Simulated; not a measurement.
**Cr under a change: non-magnetic**

Take Cr in the bcc (W type) structure (space group Im-3m, No. 229; a = 2.814 Å) as the base. It was started ferromagnetic in a one-atom cell and lost its moment, so the base is itself non-magnetic.

One thing is altered: spin polarisation is switched off and the cell is relaxed again.

Calculations: PBEsol (plane waves to 420 eV, PAW, no SOC). Γ-centred 23×23×23 mesh, Fermi–Dirac width 0.05 eV.

| quantity | base | changed | shift |
|---|---|---|---|
| volume per atom | 11.14 Å³ | 11.14 Å³ | 0.00 Å³ |
| lattice parameter a | 2.814 Å | 2.814 Å | 0.000 Å |
| shortest interatomic distance | 2.437 Å | 2.437 Å | 0.000 Å |
| energy relative to the base (σ→0) | 0.00 eV/atom | 0.00 eV/atom | 0.00 eV/atom |
| band gap | zero | zero | – |

Cost of the whole job for the changed cell (relaxation, final SCF and bands): about 14 core-seconds (a rough figure).

No symmetry-breaking start was tried, so stability is untested. The shifts are zero because both columns are the same non-magnetic state. Real Cr is antiferromagnetic (a spin-density wave); a one-atom cell cannot hold that order, and it was not tried here.

The program is a first-principles code.
